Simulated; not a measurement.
# Effect of ↑↓ start, q = (0, 0, 0), 8 atoms on CoAgO2

Consider CoAgO$_{2}$ (space group P6_3/mmc, No. 194; a = 2.855 Å, c = 12.156 Å; non-magnetic; a cell from a computed database, its experimental status unchecked).

The change: the moments start antiparallel in the pattern ↑↓ in a 8-atom cell (no doubling), and the cell is relaxed again.

Level of theory: PBEsol+U (U_eff on d states: Co 3.32 eV)/PAW, no SOC. Settings: 13×13×3 k-points, 0.05 eV Fermi–Dirac smearing.

```tsv
quantity	base	changed	shift
volume per atom	10.73 Å³	10.73 Å³	0.00 Å³
lattice parameter a	2.855 Å	2.855 Å	0.000 Å
c/a ratio	4.257	4.257	0.000
space group (of the atoms, moments ignored)	P6_3/mmc (No. 194)	P6_3/mmc (No. 194)	–
shortest interatomic distance	1.904 Å	1.904 Å	0.000 Å
energy relative to the base (σ→0)	0 meV/atom	0 meV/atom	0 meV/atom
band gap	1.21 eV	1.21 eV	0.00 eV
gap character (in this cell's own zone, which can be folded)	indirect, K–Γ (15 % along) → Γ–M (64 % along)	indirect, K–Γ (15 % along) → Γ–M (64 % along)	–
width of the top valence band	0.82 eV	0.82 eV	0.00 eV
```

Final structure:

```xyz
8
Lattice="2.8554 0.0000 0.0000 -1.4277 2.4728 0.0000 0.0000 0.0000 12.1564" Properties=species:S:1:pos:R:3 pbc="T T T"
Co     0.0000     0.0000     0.0000
Co     0.0000     0.0000     6.0782
Ag     1.4277     0.8243     9.1173
Ag     0.0000     1.6485     3.0391
O      1.4277     0.8243     7.0318
O      0.0000     1.6485     5.1246
O      0.0000     1.6485     0.9536
O      1.4277     0.8243    11.2028
```

No phonon test of stability was made. Seeded moments were not kept for ↑↓ start, q = (0, 0, 0), 8 atoms and the base. All final runs are without spin polarisation. The U values are a database's picks, fitted on other projectors than the ortho-atomic ones used here.
